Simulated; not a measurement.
Here is the system:

Host crystal: monolayer 1H MoS2, with a band gap (PBE, scalar-relativistic without spin-orbit coupling).

End structure of CO on monolayer 1H MoS2, one in a 3x3 cell, started at the site 'top S':

```xyz
29
Lattice="9.5540 0.0000 0.0000 -4.7770 8.2740 0.0000 0.0000 0.0000 22.5000" Properties=species:S:1:pos:R:3 pbc="T T T"
Mo     0.0000     1.8390    11.2502
Mo    -1.5922     4.5966    11.2496
Mo    -3.1847     7.3545    11.2494
Mo     3.1847     1.8390    11.2502
Mo     1.5923     4.5967    11.2500
Mo     0.0000     7.3547    11.2499
Mo     6.3693     1.8388    11.2501
Mo     4.7769     4.5966    11.2496
Mo     3.1846     7.3547    11.2499
S      1.5923     0.9189    12.8126
S     -0.0002     3.6777    12.8130
S     -1.5924     6.4352    12.8125
S      4.7770     0.9194    12.8130
S      3.1848     3.6777    12.8130
S      1.5923     6.4353    12.8129
S      7.9616     0.9194    12.8130
S      6.3693     3.6776    12.8127
S      4.7770     6.4352    12.8125
S      1.5923     0.9197     9.6872
S      0.0002     3.6773     9.6869
S     -1.5921     6.4353     9.6867
S      4.7769     0.9196     9.6872
S      3.1845     3.6773     9.6869
S      1.5923     6.4354     9.6870
S      7.9617     0.9196     9.6872
S      6.3693     3.6771     9.6868
S      4.7768     6.4353     9.6867
C      1.5923     1.8735    16.7194
O      1.5923     0.9627    17.3972
```

Model: 29-atom slab, 2x2x1 mesh, Fermi-Dirac 0.01 eV, dipole correction, single point; on the structure that PBE left under its start's symmetry; no spin, no spin-orbit, no U, no dispersion correction. At the end no host atom lies within bonding distance. In PBE it is, or lies within 0.03 eV of, the lowest of the starts that converged; the order may differ at this level.

A negative adsorption energy means that the adsorbate is more stable on the surface than in its reference.

Problem. Estimate the adsorption energy against CO(g) at the same level that HSE06, at the PBE geometry returns for this input.

Solution. -0.006 eV

Problem. What change of the step from the bottom to the top vacuum level, against the clean slab does HSE06, at the PBE geometry give?

Solution. -0.020 eV
